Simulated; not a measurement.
V₂GeC (P6₃/mmc, No. 194, 8 atoms in the cell; start mp-9957)

Computed with LDA (plane waves, PAW).

Run with plane-wave cutoff 520 eV, 24×24×6 k mesh (along the axes of the cell as run), Fermi–Dirac smearing 0.05 eV, no spin polarisation, scalar-relativistic PAW data made under PBE.

Cell (relaxed at this level):

```
CELL_PARAMETERS angstrom
      2.94860     0.00000     0.00000
     -1.47430     2.55356     0.00000
      0.00000     0.00000    11.95665
ATOMIC_POSITIONS crystal
  V  0.66667 0.33333 0.58854
  V  0.33333 0.66667 0.41146
  V  0.33333 0.66667 0.08854
  V  0.66667 0.33333 0.91146
  Ge 0.66667 0.33333 0.25000
  Ge 0.33333 0.66667 0.75000
  C  0.00000 0.00000 0.50000
  C  0.00000 0.00000 0.00000
```

- bulk modulus B0: 212 GPa

Note: the run has no spin polarisation, so it can have missed a magnetic state; the bulk modulus is −V dP/dV from two relaxed cells at ±2 % in volume; the relaxation could not lower the start's symmetry, so the cell can be a saddle point above a distorted one.

The computed numbers hold no vibrational or temperature effects.

The result took about 9 core-minutes (a rough figure).

A start named mp-… is a Materials Project structure, which need not be a measured phase.
